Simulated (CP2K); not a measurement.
# CP2K run on CaP2H6O7 (P-1, 32 atoms in the cell): self-consistent single point

Method of the run: CP2K with PBEsol, GPW, DZVP-MOLOPT-SR-GTH basis, GTH-PBE potentials (GTH_POTENTIALS).

Input as run:

```
&GLOBAL
  PROJECT cap2h6o7
  RUN_TYPE ENERGY_FORCE
  PRINT_LEVEL MEDIUM
&END GLOBAL
&FORCE_EVAL
  METHOD Quickstep
  STRESS_TENSOR ANALYTICAL
  &DFT
    BASIS_SET_FILE_NAME BASIS_MOLOPT
    POTENTIAL_FILE_NAME GTH_POTENTIALS
    &QS
      METHOD GPW
      EPS_DEFAULT 1E-11
    &END QS
    &MGRID
      CUTOFF 500
      REL_CUTOFF 40
      NGRIDS 5
    &END MGRID
    &SCF
      SCF_GUESS ATOMIC
      EPS_SCF 1E-6
      MAX_SCF 100
      ADDED_MOS 22
      &DIAGONALIZATION
        ALGORITHM STANDARD
      &END DIAGONALIZATION
      &MIXING
        METHOD BROYDEN_MIXING
        ALPHA 0.3
        NBUFFER 10
        BETA 1
      &END MIXING
      &SMEAR ON
        METHOD FERMI_DIRAC
        ELECTRONIC_TEMPERATURE [K] 1160.45
      &END SMEAR
    &END SCF
    &KPOINTS
      SCHEME MONKHORST-PACK 3 3 3
    &END KPOINTS
    &XC
      &XC_FUNCTIONAL
        &PBE
          PARAMETRIZATION PBESOL
        &END PBE
      &END XC_FUNCTIONAL
    &END XC
    &PRINT
      &MO
        EIGENVALUES T
        OCCUPATION_NUMBERS T
        NDIGITS 8
        FILENAME mo
        &EACH
          QS_SCF 0
        &END EACH
        ADD_LAST NUMERIC
      &END MO
      &MULLIKEN ON
      &END MULLIKEN
    &END PRINT
  &END DFT
  &SUBSYS
    &CELL
      A 6.89292100 0.00000000 0.00000000
      B 0.71784900 7.11154000 0.00000000
      C 0.74461000 3.03785300 7.61750900
      PERIODIC XYZ
    &END CELL
    &COORD
      Ca       4.70851655     1.73367178     2.02206776
      Ca       3.64686345     8.41572122     5.59544124
      P        1.52717676     1.13250698     2.15110837
      P        6.82820324     9.01688602     5.46640063
      P        5.79762997     5.18148458     2.43737435
      P        2.55775003     4.96790842     5.18013465
      O        5.73366669     5.16254761     7.26740829
      O        2.62171331     4.98684539     0.35010071
      O        2.47733640     1.18749796     0.86115939
      O        5.87804360     8.96189504     6.75634961
      O        7.13069498     1.94122866     1.95869009
      O        1.22468502     8.20816434     5.65881891
      O        2.48469666     1.58441826     3.26075090
      O        5.87068334     8.56497474     4.35675810
      O        4.70424401     4.13139856     2.20877291
      O        3.65113599     6.01799444     5.40873609
      O        7.24013301     4.55396273     2.09481498
      O        1.11524699     5.59543027     5.52269402
      O        5.66686181     6.49522638     1.63890706
      O        2.68851819     3.65416662     5.97860194
      H        1.91365708     7.03736004     2.34619277
      H        6.44172292     3.11203296     5.27131623
      H        5.85220701     5.48530310     3.67925685
      H        2.50317299     4.66408990     3.93825215
      H        2.22088798     0.93050626     0.06855758
      H        6.13449202     9.21888674     7.54895142
      H        7.17861091     3.59682841     2.01102238
      H        1.17676909     6.55256459     5.60648662
      H        5.08491692     5.42236912     6.74911297
      H        3.27046308     4.72702388     0.86839603
      H        6.46947971     5.21599516     6.85575810
      H        1.88590029     4.93339784     0.76175090
    &END COORD
    &KIND Ca
      BASIS_SET DZVP-MOLOPT-SR-GTH-q10
      POTENTIAL GTH-PBE-q10
    &END KIND
    &KIND P
      BASIS_SET DZVP-MOLOPT-SR-GTH-q5
      POTENTIAL GTH-PBE-q5
    &END KIND
    &KIND O
      BASIS_SET DZVP-MOLOPT-SR-GTH-q6
      POTENTIAL GTH-PBE-q6
    &END KIND
    &KIND H
      BASIS_SET DZVP-MOLOPT-SR-GTH-q1
      POTENTIAL GTH-PBE-q1
    &END KIND
  &END SUBSYS
  &PRINT
    &FORCES ON
    &END FORCES
    &STRESS_TENSOR ON
    &END STRESS_TENSOR
  &END PRINT
&END FORCE_EVAL
```

The program printed (abridged):

```
 GLOBAL| Method name                                                        CP2K
 GLOBAL| Project name                                                   cap2h6o7
 GLOBAL| Run type                                                   ENERGY_FORCE

 CELL| Volume [angstrom^3]:                                           373.404833
 CELL| Vector a [angstrom]:       6.893     0.000     0.000   |a| =     6.892921
 CELL| Vector b [angstrom]:       0.718     7.112     0.000   |b| =     7.147679
 CELL| Vector c [angstrom]:       0.745     3.038     7.618   |c| =     8.234649
 CELL| Angle (b,c), alpha [degree]:                                    67.906000
 CELL| Angle (a,c), beta  [degree]:                                    84.811999
 CELL| Angle (a,b), gamma [degree]:                                    84.236006
 CELL| Numerically orthorhombic:                                              NO
 CELL| Periodicity                                                           XYZ

 DFT| Spin restricted Kohn-Sham (RKS) calculation                            RKS
 DFT| Multiplicity                                                             1
 DFT| Number of spin states                                                    1
 DFT| Charge                                                                   0
 DFT| XC density smoothing                                                  NONE
 DFT| XC derivatives                                                          PW

 QS| Method:                                                                 GPW
 QS| Density plane wave grid type                        NON-SPHERICAL FULLSPACE
 QS| Number of grid levels:                                                    5
 QS| Density cutoff [a.u.]:                                                250.0
 QS| Multi grid cutoff [a.u.]: 1) grid level                               250.0
   [... lines left out ...]
 BRILLOUIN|     9           0.07407       -0.33333        0.33333        0.33333
 BRILLOUIN|    10           0.07407        0.00000       -0.33333       -0.33333
 BRILLOUIN|    11           0.07407        0.00000       -0.33333        0.00000
 BRILLOUIN|    12           0.07407        0.00000       -0.33333        0.33333
 BRILLOUIN|    13           0.07407        0.00000        0.00000       -0.33333
 BRILLOUIN|    14           0.03704        0.00000        0.00000        0.00000
 *******************************************************************************

 Extrapolation method: initial_guess

 Re-scaling the density matrix to get the right number of electrons
                  # Electrons              Trace(P)               Scaling factor
                          136               136.000                        1.000

 Number of electrons:                                                        136
 Number of occupied orbitals:                                                 68
 Number of molecular orbitals:                                                90

 Number of orbital functions:                                                322
 Number of independent orbital functions:                                    322
 SCF WAVEFUNCTION OPTIMIZATION

  Step     Update method      Time    Convergence         Total energy    Change
     1 NoMix/Diag. 0.30E+00      -     1.97828050      -330.4327180833 -3.30E+02
     2 Broy./Diag. 0.30E+00      -     0.18852730      -310.5911882849  1.98E+01
     3 Broy./Diag. 0.30E+00      -     0.13256769      -325.1770452811 -1.46E+01
     4 Broy./Diag. 0.30E+00      -     0.01844972      -330.9167303851 -5.74E+00
     5 Broy./Diag. 0.30E+00      -     0.01450705      -330.2573887933  6.59E-01
     6 Broy./Diag. 0.30E+00      -     0.00629415      -330.7639036367 -5.07E-01
     7 Broy./Diag. 0.30E+00      -     0.00557188      -330.8516876168 -8.78E-02
     8 Broy./Diag. 0.30E+00      -     0.00184746      -330.9710908733 -1.19E-01
     9 Broy./Diag. 0.30E+00      -     0.00154079      -330.9978666100 -2.68E-02
    10 Broy./Diag. 0.30E+00      -     0.00076942      -330.9991079371 -1.24E-03
    11 Broy./Diag. 0.30E+00      -     0.00031207      -330.9910159751  8.09E-03
    12 Broy./Diag. 0.30E+00      -     0.00025527      -330.9877243992  3.29E-03
    13 Broy./Diag. 0.30E+00      -     0.00008402      -330.9871793319  5.45E-04
    14 Broy./Diag. 0.30E+00      -     0.00004470      -330.9874493858 -2.70E-04
    15 Broy./Diag. 0.30E+00      -     0.00002256      -330.9877048382 -2.55E-04
    16 Broy./Diag. 0.30E+00      -     0.00001512      -330.9879405922 -2.36E-04
    17 Broy./Diag. 0.30E+00      -     0.00000750      -330.9879119996  2.86E-05
    18 Broy./Diag. 0.30E+00      -     0.00001155      -330.9878504640  6.15E-05
    19 Broy./Diag. 0.30E+00      -     0.00000217      -330.9878465870  3.88E-06
    20 Broy./Diag. 0.30E+00      -     0.00000226      -330.9878409406  5.65E-06
    21 Broy./Diag. 0.30E+00      -     0.00000093      -330.9878728432 -3.19E-05
  *** SCF run converged in    21 steps ***

  Electronic density on regular grids:       -135.9999999986        0.0000000014
  Core density on regular grids:              135.9999999993       -0.0000000007
  Total charge density on r-space grids:        0.0000000007
  Total charge density g-space grids:           0.0000000007

  Overlap energy of the core charge distribution:               0.00000976863084
  Self energy of the core charge distribution:               -808.56002234130631
  Core Hamiltonian energy:                                    222.72902655030248
  Hartree energy:                                             325.46272807357650
  Exchange-correlation energy:                                -70.61961489437535
  Electronic entropic energy:                                  -0.00000000000248
  Fermi energy:                                                 0.09394448969321

  Total energy:                                              -330.98787284317427
  Total energy (extrapolated to T->0):                       -330.98787284317302

                     Mulliken Population Analysis

 #  Atom  Element  Kind  Atomic population                           Net charge
       1     Ca       1          8.880380                              1.119620
       2     Ca       1          8.880380                              1.119620
       3     P        2          4.285299                              0.714701
       4     P        2          4.285299                              0.714701
       5     P        2          4.337023                              0.662977
   [... 27 lines left out ...]
 # Total charge                            136.000000                  0.000000

 ENERGY| Total FORCE_EVAL ( QS ) energy [hartree]           -330.987851220946766

 FORCES| Atomic forces [hartree/bohr]
 FORCES|   Atom     x               y               z               |f|
 FORCES|      1  3.75820955E-03 -2.39424926E-03  5.16862698E-03   6.82431486E-03
 FORCES|      2 -3.75820954E-03  2.39424901E-03 -5.16862702E-03   6.82431480E-03
 FORCES|      3  8.25779081E-03  9.28736962E-02  2.94364202E-03   9.32865456E-02
 FORCES|      4 -8.25779071E-03 -9.28736962E-02 -2.94364199E-03   9.32865456E-02
 FORCES|      5 -1.56182848E-02 -5.00701940E-03 -8.23113824E-02   8.39295224E-02
 FORCES|      6  1.56182849E-02  5.00701935E-03  8.23113824E-02   8.39295224E-02
   [... 21 lines left out ...]
 FORCES|     28 -2.93448326E-03  4.60446390E-02  2.41515445E-03   4.62012223E-02
 FORCES|     29 -1.14138202E-01  4.38706679E-02 -9.16527985E-02   1.52814921E-01
 FORCES|     30  1.14138202E-01 -4.38706678E-02  9.16527985E-02   1.52814921E-01
 FORCES|     31  1.74845429E-01  1.35322721E-02 -9.65231410E-02   2.00176830E-01
 FORCES|     32 -1.74845429E-01 -1.35322720E-02  9.65231410E-02   2.00176830E-01
 FORCES| Sum     7.46236406E-13  1.80341853E-12  1.94093353E-12
 FORCES| Total atomic force                                       2.75252795E-12

 STRESS| Analytical stress tensor [bar]
 STRESS|                        x                   y                   z
 STRESS|      x        7.58785449411E+04   1.15666527857E+04   7.23172426515E+03
 STRESS|      y        1.15666527857E+04   5.02897070486E+04   1.17963558210E+04
 STRESS|      z        7.23172426515E+03   1.17963558210E+04   1.16068734917E+05
 STRESS| 1/3 Trace                                             8.07456623023E+04
```

The run converged in 21 iterations.

The starting cell comes from a database of published, mostly measured structures (it also holds non-ambient and calculated ones), without a prior relaxation at this level. Its lattice was rescaled by a random factor within 2.5 % of one. Values carry the incompleteness of an atom-centred basis. The potentials were made for another functional than the one used. The hydrogens sit too close to their O and P atoms, as is common in structures from X-ray diffraction, and forces of up to about 10 eV/Å push them outward. These short bonds also account for much of the pressure of about 8 GPa, which therefore doesn't show how far the cell is from its equilibrium volume.

Cost on one core of a shared machine: roughly 3 min.
